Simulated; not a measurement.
Cell and atoms of amorphous carbon (C$_{96}$): The frame is taken from the quench, at a set temperature of 300 K (mean kinetic temperature of the stretch 490 K), run with the CHGNet potential and a short-range wall. The volume is set by the preparation, not predicted. It is a model cell: composition and starting density were chosen by hand, and all elements were melted together. Levels lie close to the Fermi energy in this frame, and no moments were tried. The stretch lasted under a few ps.

```
CELL_PARAMETERS angstrom
      9.73399     0.00000     0.00000
      0.00000     9.73399     0.00000
      0.00000     0.00000     9.73399
ATOMIC_POSITIONS crystal
  C  0.28249 0.46650 0.19640
  C  0.72830 0.22168 0.40885
  C  0.86160 0.15568 0.37929
  C  0.72307 0.38429 0.11893
  C  0.64890 0.21018 0.65091
  C  0.57915 0.35640 0.16311
  C  0.36903 0.70950 0.73984
  C  0.38757 0.23771 0.60357
  C  0.28148 0.24592 0.70786
  C  0.37521 0.23431 0.26706
  C  0.47932 0.52206 0.64121
  C  0.57677 0.43043 0.59703
  C  0.50293 0.88867 0.58159
  C  0.87223 0.00346 0.54511
  C  0.90457 0.63625 0.55204
  C  0.17318 0.60330 0.03345
  C  0.90832 0.24709 0.60520
  C  0.71194 0.09242 0.05859
  C  0.96189 0.10455 0.02272
  C  0.87635 0.76886 0.51384
  C  0.95670 0.37693 0.82108
  C  0.31043 0.13400 0.35921
  C  0.61455 0.01225 0.99093
  C  0.75617 0.03086 0.17857
  C  0.13269 0.08159 0.20227
  C  0.44939 0.66206 0.62561
  C  0.90536 0.42284 0.94881
  C  0.90623 0.54967 0.15458
  C  0.16456 0.82524 0.68430
  C  0.92903 0.22359 0.76280
  C  0.99670 0.61474 0.67798
  C  0.99048 0.09263 0.15457
  C  0.72531 0.43445 0.54875
  C  0.39940 0.54282 0.23323
  C  0.19730 0.14468 0.79329
  C  0.00482 0.46180 0.69760
  C  0.51833 0.25390 0.25371
  C  0.18683 0.90286 0.47815
  C  0.61989 0.70140 0.29745
  C  0.15632 0.53595 0.15950
  C  0.75892 0.51658 0.17034
  C  0.95791 0.88517 0.55554
  C  0.63976 0.57059 0.23525
  C  0.29112 0.04565 0.86348
  C  0.81634 0.32980 0.02862
  C  0.43650 0.02001 0.80214
  C  0.80450 0.17154 0.83489
  C  0.39511 0.66897 0.29798
  C  0.09808 0.91643 0.91991
  C  0.56486 0.06740 0.86100
  C  0.58317 0.89659 0.08097
  C  0.75972 0.82745 0.44741
  C  0.31655 0.35996 0.77369
  C  0.67328 0.91044 0.21090
  C  0.16771 0.14457 0.32724
  C  0.22415 0.96257 0.98048
  C  0.01736 0.03621 0.91647
  C  0.06560 0.76884 0.89966
  C  0.35038 0.60998 0.83962
  C  0.52777 0.48262 0.21303
  C  0.99177 0.37040 0.58363
  C  0.59667 0.99487 0.51553
  C  0.70816 0.80946 0.31197
  C  0.81985 0.17402 0.99229
  C  0.87351 0.09645 0.24851
  C  0.06274 0.72694 0.75330
  C  0.10403 0.89672 0.58576
  C  0.74043 0.95759 0.50771
  C  0.26609 0.33514 0.24819
  C  0.92756 0.55769 0.01547
  C  0.27533 0.88359 0.22377
  C  0.04867 0.65915 0.98901
  C  0.29662 0.83140 0.72472
  C  0.02788 0.49707 0.21589
  C  0.38554 0.47888 0.75861
  C  0.92448 0.13247 0.51059
  C  0.04987 0.13891 0.80356
  C  0.23750 0.90094 0.36438
  C  0.49931 0.70427 0.39094
  C  0.67378 0.15115 0.78158
  C  0.52517 0.09595 0.45012
  C  0.84291 0.50755 0.50266
  C  0.95788 0.42420 0.45938
  C  0.21835 0.97986 0.13117
  C  0.41144 0.93079 0.68717
  C  0.38789 0.12501 0.47535
  C  0.30200 0.62744 0.97692
  C  0.75118 0.28413 0.56263
  C  0.13911 0.29299 0.31477
  C  0.38372 0.73068 0.05029
  C  0.34030 0.76351 0.19143
  C  0.02641 0.39522 0.33006
  C  0.48705 0.80663 0.02309
  C  0.59806 0.19483 0.36608
  C  0.49597 0.74304 0.52190
  C  0.53078 0.28449 0.61778
```

The numbers are results of PBE-D3(BJ), scalar-relativistic without spin-orbit coupling (plane waves to 420 eV, PAW), not measurements. Sampling: one k-point at (1/4, 1/4, 1/4); Fermi-Dirac width 0.05 eV; no spin polarisation. One k-point is coarse where levels lie close to the Fermi energy, as here: forces can move by some tenths of an eV/Å on a denser mesh.

What static pressure (without the ions' kinetic part) does the frame have on this sampling and cutoff?

5.83 GPa

Give the DFT forces beside those of the CHGNet potential, and the mean absolute difference of the components.


```
atom     Fx     Fy     Fz  Fx CHGNet  Fy CHGNet  Fz CHGNet
----  -----  -----  -----  ---------  ---------  ---------
C1    -2.26   1.45   1.04      -1.07       0.58       0.79
C2     4.44   0.01   1.70       1.54       0.11       1.75
C3    -2.70   1.36  -0.37      -0.93       0.71      -0.63
C4    -0.83  -0.21   0.71      -0.32       0.49       0.44
C5    -0.26   1.53  -0.21      -0.69       0.54      -0.36
C6     0.25  -0.53   0.92      -1.05      -0.67       0.85
C7     0.78  -1.52   1.89       0.26      -0.22       0.48
C8    -1.20  -3.51   0.07       0.94      -2.38      -1.15
C9     0.64  -1.68  -1.08      -0.16       0.01       0.57
C10   -0.26   0.18  -0.34      -0.04       0.75       0.36
C11   -1.84   0.83   1.28      -0.78      -0.42       1.01
C12    0.94  -0.65  -1.06       1.06       0.20      -0.90
C13    1.04   0.22  -1.39       0.73       0.58      -0.60
C14    2.17  -2.56   1.02       1.04      -0.48       0.03
C15    1.53   0.20   2.28       0.53       0.33       1.52
C16   -2.37  -0.06   1.66      -1.31      -0.04       0.58
C17    0.10  -0.35   1.38      -0.08      -0.41       0.39
C18    2.35  -1.00  -0.11       1.07      -0.77      -0.03
C19   -3.84   0.23  -1.90      -2.51       0.37      -1.21
C20    1.37  -0.26   0.09       0.93       0.20       0.42
C21    0.32   1.29  -2.26      -0.06       0.68      -1.60
C22    0.55   0.80  -0.42       0.19       0.92      -1.36
C23   -1.09   1.99  -1.18       0.07       1.53      -0.71
C24   -1.25   0.77   1.88      -0.46       0.22       1.20
C25   -1.81  -1.49  -0.31      -0.66      -0.87      -0.37
C26   -0.08  -2.05   0.88       0.16      -1.41       0.89
C27   -0.26   0.79   0.08       0.20      -0.51      -0.18
C28   -1.21  -0.28   2.42      -1.80       0.42      -0.24
C29   -2.53  -2.06   3.45      -0.59      -2.28       2.97
C30   -0.52   1.90   0.46      -0.15       1.80       0.61
C31   -0.65  -1.80  -1.50      -0.06      -0.36      -0.73
C32    0.73   0.30   5.45       0.75      -0.20       2.53
C33   -1.86  -0.65   0.97      -0.72      -0.76       0.97
C34    1.21  -3.31  -0.48       0.53      -2.38      -0.01
C35   -0.07  -1.14  -1.95      -0.12      -0.41      -1.03
C36   -1.13  -0.95   2.94      -0.94      -1.25       2.50
C37    0.66  -0.54   0.38       0.40       0.14      -0.28
C38    0.38   1.10  -1.94       0.96       0.56      -2.43
C39   -1.41  -4.78   1.55      -0.88      -2.62       0.50
C40    1.31  -2.45   0.36       1.06      -1.31       0.41
C41    0.01   0.02   1.46       0.69      -0.39       0.94
C42   -1.38   1.23   1.10      -0.50       0.50       0.30
C43    1.87   2.58  -1.29       1.24       2.04      -0.18
C44   -0.35   0.51   1.31      -0.42       0.64       0.75
C45    0.62  -2.03  -1.42       0.29      -1.23      -0.90
C46   -1.64   0.26   0.07      -1.10       0.59       0.35
C47   -0.67   0.10   1.19      -0.99      -0.44       1.97
C48   -3.06   0.82  -2.35      -1.55       0.80      -0.88
C49    0.57  -2.83   1.88       0.49      -1.03       1.66
C50    1.47  -0.62   0.36       0.15      -0.85      -0.37
C51   -1.26  -0.65  -1.15      -0.56      -0.31      -1.06
C52   -0.28   0.16  -0.28      -0.03       0.65      -0.49
C53    0.87   3.45   1.13       0.66       1.48      -0.31
C54    1.44   0.65  -1.29       1.26       0.63      -0.71
C55   -1.94   0.25   0.31      -0.27       0.38      -0.21
C56    0.56   1.87  -1.29      -0.22       0.85      -1.08
C57    0.79   0.71  -3.91       0.64       0.70      -2.57
C58   -1.71   0.48  -5.03      -1.66      -0.83      -1.85
C59   -0.33  -2.22  -1.93       0.00      -2.15      -1.03
C60    0.49  -0.14  -0.04       0.70       0.36      -0.06
C61    0.84   0.50   2.34       0.88       0.41       1.02
C62   -0.38  -1.29   1.00      -0.74      -1.36       1.29
C63   -0.48   1.93  -0.50      -0.69       0.01      -0.58
C64    0.29   2.00  -2.61       0.94       1.11      -2.55
C65    1.31  -1.37  -1.36       0.14      -0.41       0.14
C66    0.78   1.09   2.12       0.51       0.29      -0.03
C67   -2.03   0.68  -1.50      -2.62       0.50      -0.80
C68   -1.85  -0.19  -1.56      -1.60      -0.66      -0.85
C69    0.03  -1.03   0.28       0.09       0.00       0.02
C70    2.10   1.09  -3.86       2.13       1.84      -1.37
C71   -0.70   1.11   1.41      -0.15      -0.06       0.69
C72   -1.04  -2.96  -0.17      -1.37      -0.92      -0.62
C73    2.41   1.63  -1.04       1.88       0.80      -0.64
C74   -0.75   0.50   1.56      -0.36      -0.93       1.22
C75   -0.45   0.46   1.52      -0.75      -0.08       1.06
C76    1.38   1.13  -0.30      -0.47       0.18      -0.03
C77    2.18  -1.62   0.90       2.52      -1.87       1.68
C78    1.27  -0.53  -2.29       0.32      -0.74      -0.92
C79    2.96  -0.37  -4.22       1.00      -0.36      -2.15
C80   -0.35  -1.74   0.46       0.32      -0.62       0.55
C81    2.36   0.88  -0.97       1.30      -0.47      -0.48
C82   -1.81   0.97   0.01      -1.85       1.04      -0.66
C83    1.54   0.02  -5.48       0.87      -0.34      -2.83
C84    0.66  -0.06   0.65      -0.01       0.75      -0.20
C85    0.40   0.08   0.06      -0.08      -0.79      -0.03
C86   -0.80   1.23   3.08      -0.37       2.19       2.56
C87    2.66   2.72  -1.01       1.43       0.86      -1.22
C88    1.24  -1.41  -0.67       1.18      -1.24      -0.72
C89   -0.08   2.26  -0.79      -0.54       1.31       0.13
C90   -4.12  -2.95   0.28      -2.14      -1.21       0.27
C91    0.32  -0.74   2.03       0.80      -0.13       1.03
C92    0.82   0.21   1.07       1.18       0.32       0.30
C93    4.76   2.89   0.77       2.13       1.44       1.20
C94   -1.86  -0.57  -2.22      -0.02       0.38      -0.81
C95   -0.09   5.78   3.73      -0.20       3.62       1.84
C96   -0.90   1.96   0.12      -1.48       1.37       0.26
```
(forces in eV/Å)
Mean absolute difference 0.718 eV/Å against an r.m.s. DFT component of 1.68 eV/Å.
